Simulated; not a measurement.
# NaI, response to strain

Consider NaI in the rock salt structure (space group Fm-3m, No. 225; a = 6.5281 Å). Axes: x, y, z lie along the cube axes.

Strains are applied to the cell and any free atomic positions relax; under biaxial strain the out-of-plane vector relaxes too.

Method: PBE, no spin-orbit coupling.

Notes on the quantities. in-plane stress: mean in-plane stress (compression positive). ratio −ε⊥/ε∥: taken from the base cell's height, which is slightly off the relaxed one; this shifts the ratio most at small strains, so its jump between −0.83 % and +0.83 % is numerical and not a property of NaI.

```tsv
change	in-plane stress	ratio −ε⊥/ε∥	band gap
base	–	–	3.58 eV
biaxial strain −2.50 %, plane normal [111], relaxed out of plane	+0.7 GPa	0.86	3.57 eV
biaxial strain −2.08 %, plane normal [111], relaxed out of plane	+0.6 GPa	0.87	3.57 eV
biaxial strain −1.67 %, plane normal [111], relaxed out of plane	+0.5 GPa	0.87	3.57 eV
biaxial strain −1.25 %, plane normal [111], relaxed out of plane	+0.3 GPa	0.87	3.58 eV
biaxial strain −0.83 %, plane normal [111], relaxed out of plane	+0.2 GPa	0.89	3.58 eV
biaxial strain +0.83 %, plane normal [111], relaxed out of plane	-0.2 GPa	0.82	3.51 eV
biaxial strain +1.25 %, plane normal [111], relaxed out of plane	-0.3 GPa	0.83	3.48 eV
biaxial strain +1.67 %, plane normal [111], relaxed out of plane	?	0.84	?
biaxial strain +2.50 %, plane normal [111], relaxed out of plane	-0.6 GPa	0.84	3.38 eV
```

Q: What belongs in the blanks?

A: 
- biaxial strain +1.67 %, plane normal [111], relaxed out of plane, in-plane stress: -0.4 GPa
- biaxial strain +1.67 %, plane normal [111], relaxed out of plane, band gap: 3.44 eV

Spin-orbit coupling, missing from the scalar runs, can matter with I. No phonon test of stability was made.
